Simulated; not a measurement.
A bare SnTe wire along [100], square section, 8 atoms a period, off equilibrium:

```xyz
8
Lattice="14.5000 0.0000 0.0000 0.0000 14.5000 0.0000 0.0000 0.0000 6.4100" Properties=species:S:1:pos:R:3 pbc="T T T"
Sn     5.6475     5.6475     0.0000
Te     5.6475     5.6475     3.2050
Te     5.6475     8.8525     0.0000
Sn     5.6475     8.8525     3.2050
Te     8.8525     5.6475     0.0000
Sn     8.8525     5.6475     3.2050
Sn     8.8525     8.8525     0.0000
Te     8.8525     8.8525     3.2050
```

All values below come from PBE (plane waves to 420 eV, PAW). Mesh 1×1×6. No spin polarisation. One-dimensional cell, images about 11 Å apart. An idealised model, cut from the bulk lattice. Values not marked SOC lack spin–orbit coupling. On relaxing, bonds broke or formed, so the name tells the start alone. Fermi–Dirac width 0.02 eV.

Question: What forces act on the atoms (eV/Å, in the order given)?

Answer: 
```tsv
atom	Fx	Fy	Fz
Sn1	0.876	0.876	0.000
Te2	0.571	0.571	0.000
Te3	0.571	-0.571	0.000
Sn4	0.876	-0.876	0.000
Te5	-0.571	0.571	0.000
Sn6	-0.876	0.876	0.000
Sn7	-0.876	-0.876	0.000
Te8	-0.571	-0.571	0.000
```
